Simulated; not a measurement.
Levels about the gap of amorphous Al$_{48}$O$_{72}$ (120 atoms in a cell of 1308 Å³, 3.11 g/cm³; zone centre alone, so wide bands show as single levels with stretches between that a denser mesh fills), at the geometry that PBE relaxed, where it gives 0.0 GPa on a denser mesh. The participation number counts the atoms over which a state spreads; weights are charges in smoothed Voronoi cells. The levels come from a single point, so bond lengths are those of that geometry. Method of the levels: PBE, scalar-relativistic without spin-orbit coupling. Sampling: the zone centre alone; Fermi-Dirac width 0.02 eV; no spin polarisation. At PBE the levels at the filled edge of the gap are localised (band-tail or defect states), and the nearest spread-out levels lie 4.0 eV apart at the zone centre.

It comes from a melt-quench run on a machine-learned potential (CHGNet), relaxed afterwards by DFT. O atoms were pushed apart under 1.9 Å during the dynamics, to hinder bonds among them. The hot cell started wider than the set density and was brought back towards it in steps. It is the lowest in DFT energy of 4 quenches. It is a model cell: composition and starting density were chosen by hand, and all elements were melted together. No dispersion term was used. A short ab initio anneal came between quench and relaxation. Its density started from a set value of 3.15 and ended at 3.11 g/cm³. The quench (nominally 140 K/ps over its main leg) was far faster than any real one, so the model tends to hold more defects than a real film. A cell of this size samples the disorder only roughly. Volume and shape were free in the relaxation.

| E - E(highest filled), eV | filling | participation number | largest on | weight O | weight Al |
|---|---|---|---|---|---|
| -0.36 | filled | 29.5 | O, 2 neighbours | 0.95 | 0.05 |
| -0.32 | filled | 18.4 | O, 3 neighbours | 0.95 | 0.05 |
| -0.25 | filled | 21.1 | O, 3 neighbours | 0.95 | 0.05 |
| -0.22 | filled | 15.8 | O, 2 neighbours | 0.95 | 0.05 |
| -0.09 | filled | 9.1 | O, 3 neighbours | 0.95 | 0.05 |
| -0.04 | filled | 11.6 | O, 2 neighbours | 0.95 | 0.05 |
| 0.00 | filled | 11.5 | O, 3 neighbours | 0.95 | 0.05 |
| 3.68 | empty | 104.1 | Al, 4 neighbours | 0.59 | 0.41 |
| 5.36 | empty | 45.1 | O, 3 neighbours | 0.63 | 0.37 |
| 5.51 | empty | 56.2 | Al, 5 neighbours | 0.62 | 0.38 |
| 5.56 | empty | 60.3 | Al, 4 neighbours | 0.63 | 0.37 |
| 5.78 | empty | 52.7 | Al, 5 neighbours | 0.61 | 0.39 |
| 5.89 | empty | 73.9 | Al, 4 neighbours | 0.63 | 0.37 |
| 5.99 | empty | 68.0 | Al, 4 neighbours | 0.64 | 0.36 |

Most localised among these is the filled level at -0.09 eV, on a O atom, which has 3 neighbours (Al 1.75 Å, Al 1.89 Å, Al 1.90 Å).
